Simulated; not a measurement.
**Pressure series in Cs2AgBiBr6**

The reference is Cs₂AgBiBr₆ (space group Fm-3m, No. 225; a = 11.479 Å).

Cell and atoms are relaxed at each pressure.

Method: plane-wave PAW DFT at the PBE level (unnamed code 420 eV), no spin-orbit coupling.

```csv
case,electron mass,band gap,density
base,"0.35 mₑ along k, 0.26 mₑ across (at L)",1.33 eV,4.66 g/cm³
pressure −2 GPa,"0.32 mₑ along k, 0.28 mₑ across (at L)",1.58 eV,3.97 g/cm³
pressure −1 GPa,"0.34 mₑ along k, 0.27 mₑ across (at L)",1.42 eV,4.40 g/cm³
pressure 0.3 GPa,"0.35 mₑ along k, 0.26 mₑ across (at L)",1.30 eV,4.73 g/cm³
pressure 0.7 GPa,"0.35 mₑ along k, 0.26 mₑ across (at L)",1.27 eV,4.81 g/cm³
pressure 1.5 GPa,"0.36 mₑ along k, 0.25 mₑ across (at L)",1.22 eV,4.96 g/cm³
pressure 3 GPa,"0.36 mₑ along k, 0.25 mₑ across (at L)",1.14 eV,5.19 g/cm³
pressure 5 GPa,"0.37 mₑ along k, 0.25 mₑ across (at L)",1.05 eV,5.45 g/cm³
pressure 7.5 GPa,"0.37 mₑ along k, 0.24 mₑ across (at L)",0.96 eV,5.73 g/cm³
pressure 10 GPa,"0.38 mₑ along k, 0.24 mₑ across (at L)",0.87 eV,5.97 g/cm³
```

With Bi present, leaving out spin-orbit coupling can change the band edges. Load acts through the strain it causes; cell and atoms are relaxed under it. Effective masses come from finite differences of ±0.01 Å⁻¹. Along k means along the line from Γ to the band edge. Stability against distortions was not tested. No other phases were tried under pressure.
